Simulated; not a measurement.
Unnamed-code run on PbO (P4mm, 4 atoms in the cell): self-consistent single point.

Level of theory: PBE (plane waves, PAW; the unnamed code).

The change in words: lattice scaled by 0.98; kpoints.mp_grid.grid: 6 6 5 → 16 16 13. Reference geometry:
```
PbO
1.0
    3.99194     0.00000     0.00000
    0.00000     3.99194     0.00000
    0.00000     0.00000     5.03506
Pb O
2 2
Direct
  0.50000   0.00000   0.77493
  0.00000   0.50000   0.23500
  0.50000   0.50000   0.00000
  0.00000   0.00000   0.00000
```

Reference input (self-consistent single point, DFT, PBE, plane waves, default PAW files): basis.ecutwfc = 30.9 Ry; kpoints.mp_grid.grid = 6 6 5; hamiltonian.xc = pbe; hamiltonian.pseudopotentials = {kind: paw} (the program's default PAW files); scf.occupations.method = fermi_dirac; scf.occupations.width = 0.0015 Ry. This run's input differs from it in these lines:

Unnamed-code input:
```diff
@@ -2,9 +2,9 @@
   lattice:
-    - [3.991940, 0.000000, 0.000000]
-    - [0.000000, 3.991940, 0.000000]
-    - [0.000000, 0.000000, 5.035060]
+    - [3.912101, 0.000000, 0.000000]
+    - [0.000000, 3.912101, 0.000000]
+    - [0.000000, 0.000000, 4.934359]
   atoms:
-    - { symbol: Pb, position_ang: [1.995970, 0.000000, 3.901819] }
-    - { symbol: Pb, position_ang: [0.000000, 1.995970, 1.183239] }
-    - { symbol: O, position_ang: [1.995970, 1.995970, 0.000000] }
+    - { symbol: Pb, position_ang: [1.956050, 0.000000, 3.823783] }
+    - { symbol: Pb, position_ang: [0.000000, 1.956050, 1.159574] }
+    - { symbol: O, position_ang: [1.956050, 1.956050, 0.000000] }
     - { symbol: O, position_ang: [0.000000, 0.000000, 0.000000] }
@@ -13,3 +13,3 @@
 kpoints:
-  mp_grid: { grid: [6, 6, 5] }
+  mp_grid: { grid: [16, 16, 13] }
 hamiltonian:
```

Log, with long lists cut:

```
SCF iter   1: F=—  HF=-24946.795074 eV  |F-HF|=—  |Δ(HF+E_count)|=         —  Δρ=1.92e-3  dr2=2.11e-3  ethr=1.77e-3  ⟨swp⟩=6.4  Hψ=35054  notcnv=0
all-band conjugate gradients solve this SCF's bands
preconditioner: auto → Resta (q_TF=auto, 2.454 Å⁻¹)
SCF iter   2: F=—  HF=-24946.796276 eV  |F-HF|=—  |Δ(HF+E_count)|=   1.20e-3  Δρ=9.20e-4  dr2=3.23e-4  ethr=5.28e-6  ⟨swp⟩=2.3  Hψ=17810  notcnv=0
SCF iter   3: F=—  HF=-24946.796448 eV  |F-HF|=—  |Δ(HF+E_count)|=   1.72e-4  Δρ=2.33e-4  dr2=2.00e-5  ethr=8.08e-7  ⟨swp⟩=2.0  Hψ=12537  notcnv=0
SCF iter   4: F=—  HF=-24946.796446 eV  |F-HF|=—  |Δ(HF+E_count)|=   1.92e-6  Δρ=5.46e-5  dr2=1.73e-6  ethr=4.99e-8  ⟨swp⟩=2.9  Hψ=13508  notcnv=0
SCF iter   5: F=—  HF=-24946.796447 eV  |F-HF|=—  |Δ(HF+E_count)|=   9.20e-7  Δρ=3.62e-5  dr2=1.10e-6  ethr=4.32e-9  ⟨swp⟩=2.1  Hψ=13929  notcnv=0
SCF iter   6: F=-24946.796447 eV  HF=-24946.796447 eV  |F-HF|=2.47e-8  |Δ(HF+E_count)|=   1.10e-9  Δρ=8.93e-6  dr2=8.04e-8  ethr=2.50e-10  ⟨swp⟩=5.3  Hψ=38907  notcnv=0
SCF 1 converged in 6 iterations: F = -24946.796447 eV  dr2 = 8.04e-8
Free energy (F): -24946.796447 eV
Internal energy: -24946.796447 eV  (E = F + TS)
E sigma→0 (E₀):  -24946.796447 eV
Fermi energy:    10.077507 eV
--- Forces (eV/Å), atoms counted from 1 ---
  atom   1  Pb     0.00000000     0.00000000    -1.92607124
  atom   2  Pb    -0.00000000     0.00000000     1.44295299
  atom   3  O     -0.00000000     0.00000000     0.24152830
  atom   4  O      0.00000000     0.00000000     0.24152830
--- Stress (GPa, compression-positive) ---
       12.253006       0.000000       0.000000
        0.000000      12.253006       0.000000
        0.000000       0.000000      10.566204
  P = ⅓ Tr σ = 11.6907 GPa (116.907 kbar)
  The stress holds the Pulay correction. Without it, at fixed plane waves, as pw.x and ABINIT print it: P = 11.3704 GPa
```

The run converged in 6 iterations. Against the reference run the free energy goes up by 61.1 meV/atom, the pressure goes from 5.23 to 11.69 GPa, the largest force goes from 0.950 to 1.926 eV/Å and the gap on the mesh goes from 1.389 to 1.271 eV.

The starting cell has typed, rounded lattice constants, without a prior relaxation at this level. Its lattice was rescaled by up to half a per cent. One atom was moved a little off its site on purpose. For this run, on top of that: lattice scaled by 0.98. Spin-orbit coupling is off. With a pressure of about 12 GPa the cell is away from its equilibrium volume at this level. Forces in this geometry exceed 1 eV/Å. The unnamed code's pressure includes its estimate of the finite-basis (Pulay) stress.

Cost on one core of a shared machine: roughly 40 s.
